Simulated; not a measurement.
Starting geometry of a relaxation of a model of amorphous silicon carbide (Si$_{24}$C$_{40}$), as a machine-learned potential (CHGNet) and a short ab initio anneal left it, thermal displacements included (the thermostat lags, so the frame can be far hotter than the set 300 K). It is a model cell: composition and starting density were chosen by hand, and all elements were melted together.

```
C5Si3
1.0
    8.96346     0.00000     0.00000
    0.00000     8.96346     0.00000
    0.00000     0.00000     8.96346
Si C
24 40
Cartesian
  0.04487   3.18766   4.70336
  3.67598   6.35999   2.02165
  2.60274   1.16969   3.26123
  0.50419   3.43984   1.62535
  0.80440   8.02018   3.22121
  6.98498   4.38611   8.86480
  7.27694   2.08917   3.44016
  0.69419   6.49865   0.52001
  6.44915   7.81962   3.83461
  6.46662   0.57851   6.45662
  0.80670   2.87270   8.04776
  6.94451   3.60940   6.34412
  7.09538   1.51513   0.55998
  4.47825   3.44711   1.72086
  0.87100   7.44335   7.39197
  2.92097   7.03221   7.65104
  4.14790   1.51646   8.59928
  5.85002   4.89972   3.97714
  8.15781   5.91767   3.05575
  4.18079   4.38741   8.33180
  2.79287   4.80440   5.39073
  5.77497   7.55510   0.26393
  4.94279   1.45748   3.34409
  8.89817   5.92182   6.04149
  3.71971   2.85472   3.34144
  3.48045   0.16042   6.19874
  1.82930   6.11522   2.15936
  4.40273   8.01929   6.56183
  0.55986   5.21133   2.21428
  4.66500   5.15213   1.03643
  8.27298   7.70484   1.13459
  6.38740   5.82749   2.54980
  1.57149   1.18228   7.41479
  8.31297   2.98128   0.16670
  0.50538   0.29014   7.07480
  7.25211   3.76991   4.50364
  4.00095   0.21655   2.25314
  8.52911   2.30205   6.40154
  3.50382   0.23338   4.73796
  4.43895   7.92963   2.94179
  5.86158   3.30376   7.93703
  6.05230   2.20109   1.92806
  3.34244   5.33957   7.04070
  5.85375   1.78224   8.04064
  6.45503   6.51694   6.59393
  3.34082   2.89728   0.37599
  8.21376   0.91336   6.72260
  2.90715   1.13480   7.03841
  3.83958   7.56636   0.29912
  5.69611   6.38965   5.26434
  0.03337   2.18996   3.08136
  1.99458   3.28053   0.38719
  7.30983   5.49702   7.23391
  8.38311   7.16752   4.38991
  4.14681   8.90671   0.70378
  4.53133   7.27513   5.25911
  3.78705   7.93660   4.23008
  3.83103   4.10491   4.25291
  0.99190   4.55468   5.35043
  0.91988   0.84371   3.06176
  6.27044   0.70214   4.47451
  6.11262   5.85919   1.18209
  7.26350   8.56571   0.85476
  5.81461   7.67724   7.21069
```

Level of theory: PBE, scalar-relativistic without spin-orbit coupling (plane waves to 420 eV, PAW). Sampling: one k-point at (1/4, 1/4, 1/4); Fermi-Dirac width 0.05 eV; no spin polarisation. The cell is held.

Bonds are counted up to Si-Si 2.66 Å, Si-C 2.28 Å, C-C 1.74 Å.

Q: What does the relaxation do?

A: The energy falls by 179 meV/atom in 13 steps, and the largest force component goes from 4.75 to 0.028 eV/Å. The run converged. Stress components of up to 4.6 GPa stay. Mean coordination at one set of cut-offs (metal atoms count anions alone where O, N, F or Cl are present): Si 4.54 to 4.71, C 3.52 to 3.58. A later run seeded with moments kept them and lay lower, so this end isn't the lowest state found.

Q: How do the atoms move (Å, apart from the cell's own change and a common shift)?

A: 
```
atom     dx     dy     dz
----  -----  -----  -----
Si8   -0.61  -0.01   0.06
C40   -0.55  -0.21  -0.03
Si19  -0.06  -0.47   0.19
Si5   -0.32   0.03  -0.40
C27   -0.35   0.30  -0.19
Si2   -0.30   0.09  -0.36
C31   -0.06   0.28   0.26
Si6    0.28   0.25  -0.07
C53    0.12   0.05  -0.35
C39   -0.30  -0.16   0.16
C58    0.26  -0.19   0.16
Si24   0.15   0.22  -0.22
Si9    0.24  -0.24   0.04
Si3    0.01   0.04   0.30
C59    0.16   0.20  -0.13
C55   -0.21   0.11   0.14
C41    0.02   0.07  -0.26
C48    0.06  -0.14   0.21
Si16   0.25   0.01   0.01
C54    0.09  -0.15  -0.18
Si23   0.07  -0.22  -0.06
Si18  -0.22   0.01   0.08
C25    0.03  -0.13   0.19
Si12   0.14   0.18  -0.04
C38    0.02   0.22   0.04
Si1    0.17   0.09   0.11
Si21   0.13  -0.07   0.16
C36    0.03   0.13  -0.15
C47    0.13   0.13  -0.09
C37   -0.10  -0.16   0.02
C34   -0.04   0.03   0.18
Si14   0.00  -0.11   0.16
Si13  -0.15   0.12   0.00
C29    0.01   0.02  -0.19
C51    0.14  -0.03   0.12
C52    0.01  -0.17   0.06
Si20   0.14  -0.09  -0.05
C63   -0.09   0.14  -0.01
Si11  -0.09  -0.13   0.02
C62   -0.08  -0.11  -0.07
Si4    0.11  -0.10   0.05
C43    0.08  -0.01   0.12
C42   -0.04   0.05   0.13
C61    0.12  -0.07  -0.03
C32    0.04   0.14   0.01
Si22   0.05  -0.05  -0.12
C45   -0.06  -0.02  -0.11
C57   -0.01  -0.08   0.09
Si15   0.06   0.07   0.08
C26    0.10   0.01   0.04
C44    0.01   0.04  -0.10
Si7   -0.01   0.10   0.03
C28    0.08  -0.05  -0.04
Si17  -0.02  -0.10   0.00
C64    0.07   0.06  -0.03
C30   -0.02  -0.08   0.04
C49    0.05   0.07   0.01
Si10   0.08  -0.01   0.04
C50    0.02   0.01  -0.07
C46    0.05   0.05  -0.01
C35    0.01   0.06  -0.03
C60    0.03   0.02   0.05
C33    0.05   0.01  -0.01
C56    0.01  -0.04   0.03
```
